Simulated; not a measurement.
Base system: AgBr in the rock salt structure (space group Fm-3m, No. 225; a = 5.841 Å). Axes: x, y, z lie along the cube axes.

All numbers come from PBE (plane waves to 420 eV, PAW, scalar-relativistic without spin-orbit coupling).

For the base:

The valley order comes out as Γ 0.69 eV; X along ⟨100⟩ 1.71 eV and the smallest direct gap is 2.44 eV. The volume per atom is 24.91 Å³.

Perturbation: uniaxial stress, 1 GPa compression along z; all other stress components relax to zero.

Problem. What happens to the valley order, smallest direct gap and volume per atom?

Solution. The valley order (the lowest conduction-band minima on the path, energy above the VBM, named in the base's zone) becomes Γ 0.58 eV; X along [001] 1.56 eV; X along [100] 1.60 eV (base: Γ 0.69 eV; X along ⟨100⟩ 1.71 eV); the smallest direct gap shrinks by 0.02 eV (2.44 eV → 2.42 eV); the volume per atom shrinks by 0.12 Å³, from 24.91 Å³ to 24.79 Å³.

Load acts through the strain it causes; cell and atoms are relaxed under it. Gaps are read on the SCF mesh and a high-symmetry path. Stability under load was not tested beyond the relaxation.

The program is a quantum-chemistry and plane-wave code.
